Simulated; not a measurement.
A structure of (MgSe)2/(NaCl)14 rock salt (001) superlattice on BaO off equilibrium:

```yaml
crystal:
  lattice:
    - [3.94120, 0.00000, 0.00000]
    - [0.00000, 3.94120, 0.00000]
    - [0.00000, 0.00000, 45.48491]
  atoms:
    - { symbol: Mg, position: [0.00000, 0.00000, 0.00000] }
    - { symbol: Se, position: [0.50000, 0.50000, 0.00000] }
    - { symbol: Mg, position: [0.50000, 0.50000, 0.05941] }
    - { symbol: Se, position: [0.00000, 0.00000, 0.05941] }
    - { symbol: Na, position: [0.00000, 0.00000, 0.12059] }
    - { symbol: Cl, position: [0.50000, 0.50000, 0.12059] }
    - { symbol: Na, position: [0.50000, 0.50000, 0.18353] }
    - { symbol: Cl, position: [0.00000, 0.00000, 0.18353] }
    - { symbol: Na, position: [0.00000, 0.00000, 0.24647] }
    - { symbol: Cl, position: [0.50000, 0.50000, 0.24647] }
    - { symbol: Na, position: [0.50000, 0.50000, 0.30941] }
    - { symbol: Cl, position: [0.00000, 0.00000, 0.30941] }
    - { symbol: Na, position: [0.00000, 0.00000, 0.37235] }
    - { symbol: Cl, position: [0.50000, 0.50000, 0.37235] }
    - { symbol: Na, position: [0.50000, 0.50000, 0.43530] }
    - { symbol: Cl, position: [0.00000, 0.00000, 0.43530] }
    - { symbol: Na, position: [0.00000, 0.00000, 0.49824] }
    - { symbol: Cl, position: [0.50000, 0.50000, 0.49824] }
    - { symbol: Na, position: [0.50000, 0.50000, 0.56118] }
    - { symbol: Cl, position: [0.00000, 0.00000, 0.56118] }
    - { symbol: Na, position: [0.00000, 0.00000, 0.62412] }
    - { symbol: Cl, position: [0.50000, 0.50000, 0.62412] }
    - { symbol: Na, position: [0.50000, 0.50000, 0.68706] }
    - { symbol: Cl, position: [0.00000, 0.00000, 0.68706] }
    - { symbol: Na, position: [0.00000, 0.00000, 0.75000] }
    - { symbol: Cl, position: [0.50000, 0.50000, 0.75000] }
    - { symbol: Na, position: [0.50000, 0.50000, 0.81294] }
    - { symbol: Cl, position: [0.00000, 0.00000, 0.81294] }
    - { symbol: Na, position: [0.00000, 0.00000, 0.87588] }
    - { symbol: Cl, position: [0.50000, 0.50000, 0.87588] }
    - { symbol: Na, position: [0.50000, 0.50000, 0.93882] }
    - { symbol: Cl, position: [0.00000, 0.00000, 0.93882] }
```

Computed with PBE (plane waves to 420 eV, PAW). Spin–orbit coupling is left out. Its k-point mesh 6×6×1, Fermi–Dirac width 0.01 eV.

### Question
What forces act on the atoms (eV/Å, in the order given), and what is the pressure?

### Answer
```tsv
atom	Fx	Fy	Fz
Mg1	0.000	0.000	0.114
Se2	0.000	0.000	0.096
Mg3	0.000	0.000	-0.114
Se4	0.000	0.000	-0.096
Na5	0.000	0.000	0.193
Cl6	0.000	0.000	-0.057
Na7	0.000	0.000	0.015
Cl8	0.000	0.000	0.008
Na9	0.000	0.000	0.000
Cl10	0.000	0.000	0.000
Na11	0.000	0.000	0.000
Cl12	0.000	0.000	0.000
Na13	0.000	0.000	0.000
Cl14	0.000	0.000	0.000
Na15	0.000	0.000	0.000
Cl16	0.000	0.000	0.000
Na17	0.000	0.000	0.000
Cl18	0.000	0.000	0.000
Na19	0.000	0.000	0.000
Cl20	0.000	0.000	0.000
Na21	0.000	0.000	0.000
Cl22	0.000	0.000	0.000
Na23	0.000	0.000	0.000
Cl24	0.000	0.000	0.000
Na25	0.000	0.000	0.000
Cl26	0.000	0.000	0.000
Na27	0.000	0.000	0.000
Cl28	0.000	0.000	0.000
Na29	0.000	0.000	-0.015
Cl30	0.000	0.000	-0.008
Na31	0.000	0.000	-0.193
Cl32	0.000	0.000	0.057
```

Pressure: 0.82 GPa.
